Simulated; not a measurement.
**Response to strain in WSi2**

The reference is WSi2 (space group I4/mmm, No. 139; a = 3.1853 Å, c = 7.7731 Å; relaxed with 0.1 eV smearing). Axes: x, y, z lie along a, b, c of the conventional cell.

Strains are applied to the cell and any free atomic positions relax.

Computed with DFT with LDA, PAW potentials and a 420 eV plane-wave cutoff, no SOC.

Candidates:
(a) uniaxial strain ε_xx = +3.00 %
(b) uniaxial strain ε_xx = −2.50 %
(c) uniaxial strain ε_xx = −1.00 %
(d) uniaxial strain ε_xx = −0.50 %

Notes on the quantities. energy relative to the base: free energy F.

Q: Order them by energy relative to the base, highest first.

A: (a) uniaxial strain ε_xx = +3.00 % (+16 meV/atom), (b) uniaxial strain ε_xx = −2.50 % (+12 meV/atom), (c) uniaxial strain ε_xx = −1.00 % (+1.9 meV/atom), (d) uniaxial strain ε_xx = −0.50 % (+0.5 meV/atom)

Stability against distortions was not tested. All final runs are without spin polarisation.
